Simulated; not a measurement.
# SiC with two functionals, C → N

Start from SiC in the wurtzite structure (space group P6_3mc, No. 186; a = 3.092 Å, c = 5.074 Å).

(Cell as relaxed with PBE.)

Levels (PAW, earlier PAW set): PBE (420 eV, no SOC); r2SCAN (500 eV, spin-orbit coupling left out).

Each level relaxes its own structure.

| base | PBE | r2SCAN |
|---|---|---|
| volume per atom | 10.50 Å³ | 10.34 Å³ |
| lattice parameter a | 5.843 bohr | 5.812 bohr |
| band gap | 2.31 eV | 2.65 eV |

It is then changed as follows: N takes the place of C on all its sites; the structure is relaxed again.

| quantity | PBE | r2SCAN |
|---|---|---|
| lattice parameter a | 5.362 bohr | ? |
| c/a ratio | 2.000 | ? |
| band gap | zero | ? |

Q: What does r2SCAN give?

A: 
- lattice parameter a, r2SCAN: 5.314 bohr
- c/a ratio, r2SCAN: 1.995
- band gap, r2SCAN: zero

PBE's lattice parameter a lies 0.048 bohr above r2SCAN's (0.9 %); PBE's c/a ratio lies 0.005 above r2SCAN's; the two agree on the band gap. Neither level is exact; r2SCAN is the comparison here, not a measurement.

Whether these cells are dynamically stable was not tested. As relaxed here, SiN is a hypothetical phase, not in the database extracts checked. All final runs are without spin polarisation. On relaxing, SiN kept the space group P6_3mc and the fourfold coordination of wurtzite, but its cell stretched markedly along c relative to a.
